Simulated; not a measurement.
## How the c axis length of B2O3 (P3₁21, No. 152) moves with the method

No measured value is used here.

```csv
level (code),value (Å)
LDA,8.056
PBE,8.903
PBEsol,8.372
PBE-D3(BJ),(withheld)
r²SCAN,8.393
r²SCAN-D4,8.284
r²SCAN+rVV10,(withheld)
```

**Question.** Some entries are withheld; supply them.

**Answer.** 
- PBE-D3(BJ), value (Å): 8.471
- r²SCAN+rVV10, value (Å): 8.222

The program's density-functional and Hartree–Fock values are scalar-relativistic unless marked +SOC, with PAW data made under PBE.
